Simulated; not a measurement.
Consider SnO (space group P4/nmm, No. 129; a = 3.8371 Å, c = 4.7588 Å; layered, stacked along the Cartesian z axis). Axes: x, y, z lie along a, b, c of the conventional cell.

Level of theory: PBE-D3(BJ), PAW, 420 eV (scalar-relativistic without spin-orbit coupling).

Strains are applied to the cell and any free atomic positions relax.

One change was made to it. Results:

| quantity | base | after |
|---|---|---|
| energy relative to the base (free energy F) | 0 meV/atom | +1.8 meV/atom |
| shortest interatomic distance | 2.241 Å | 2.237 Å |

**Question.** Name the change that was made.
(A) tensor shear ε_xz = +0.33 %
(B) tensor shear ε_xz = +0.67 %
(C) tensor shear ε_xz = +1.67 %

**Answer.** C, tensor shear ε_xz = +1.67 %. For comparison, the energy relative to the base in the other runs: tensor shear ε_xz = +0.33 % gives +0.1 meV/atom; tensor shear ε_xz = +0.67 % gives +0.3 meV/atom.

Whether these cells are dynamically stable was not tested. All final runs are without spin polarisation.
